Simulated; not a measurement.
A structure of (Si)7/(ZnS)7 zinc blende (110) superlattice on Si +3.0% off equilibrium:

```yaml
crystal:
  lattice:
    - [3.98511, 0.00000, 0.00000]
    - [0.00000, 5.63137, 0.00000]
    - [0.00000, 0.00000, 26.43038]
  atoms:
    - { symbol: Si, position: [0.00000, 0.00000, 0.00000] }
    - { symbol: Si, position: [0.50000, 0.25000, 0.00000] }
    - { symbol: Si, position: [0.50000, 0.50000, 0.07166] }
    - { symbol: Si, position: [0.00000, 0.75000, 0.07166] }
    - { symbol: Si, position: [0.00000, 0.00000, 0.14331] }
    - { symbol: Si, position: [0.50000, 0.25000, 0.14331] }
    - { symbol: Si, position: [0.50000, 0.50000, 0.21497] }
    - { symbol: Si, position: [0.00000, 0.75000, 0.21497] }
    - { symbol: Si, position: [0.00000, 0.00000, 0.28662] }
    - { symbol: Si, position: [0.50000, 0.25000, 0.28662] }
    - { symbol: Si, position: [0.50000, 0.50000, 0.35828] }
    - { symbol: Si, position: [0.00000, 0.75000, 0.35828] }
    - { symbol: Si, position: [0.00000, 0.00000, 0.42994] }
    - { symbol: Si, position: [0.50000, 0.25000, 0.42994] }
    - { symbol: Zn, position: [0.50000, 0.50000, 0.50136] }
    - { symbol: S, position: [0.00000, 0.75000, 0.50136] }
    - { symbol: Zn, position: [0.00000, 0.00000, 0.57257] }
    - { symbol: S, position: [0.50000, 0.25000, 0.57257] }
    - { symbol: Zn, position: [0.50000, 0.50000, 0.64377] }
    - { symbol: S, position: [0.00000, 0.75000, 0.64377] }
    - { symbol: Zn, position: [0.00000, 0.00000, 0.71497] }
    - { symbol: S, position: [0.50000, 0.25000, 0.71497] }
    - { symbol: Zn, position: [0.50000, 0.50000, 0.78617] }
    - { symbol: S, position: [0.00000, 0.75000, 0.78617] }
    - { symbol: Zn, position: [0.00000, 0.00000, 0.85737] }
    - { symbol: S, position: [0.50000, 0.25000, 0.85737] }
    - { symbol: Zn, position: [0.50000, 0.50000, 0.92857] }
    - { symbol: S, position: [0.00000, 0.75000, 0.92857] }
```

Computed with PBE (plane waves to 420 eV, PAW). No spin–orbit coupling. Its k-point mesh 6×4×1, Fermi–Dirac width 0.01 eV.

Problem. What forces act on the atoms (eV/Å, in the order given), and what is the pressure?

Solution. 
```tsv
atom	Fx	Fy	Fz
Si1	0.000	0.201	-0.075
Si2	0.000	-0.588	-0.258
Si3	0.000	0.133	0.181
Si4	0.000	-0.689	-0.277
Si5	0.000	0.561	-0.014
Si6	0.000	-0.268	-0.009
Si7	0.000	0.286	0.000
Si8	0.000	-0.523	0.000
Si9	0.000	0.561	0.014
Si10	0.000	-0.268	0.009
Si11	0.000	0.133	-0.181
Si12	0.000	-0.689	0.277
Si13	0.000	0.201	0.075
Si14	0.000	-0.588	0.258
Zn15	0.000	-0.126	-0.196
S16	0.000	0.702	-0.405
Zn17	0.000	0.385	0.089
S18	0.000	-0.119	0.294
Zn19	0.000	0.115	-0.001
S20	0.000	-0.216	-0.069
Zn21	0.000	0.265	0.000
S22	0.000	-0.208	0.000
Zn23	0.000	0.115	0.001
S24	0.000	-0.216	0.069
Zn25	0.000	0.385	-0.089
S26	0.000	-0.119	-0.294
Zn27	0.000	-0.126	0.196
S28	0.000	0.702	0.405
```

Pressure: -2.59 GPa.
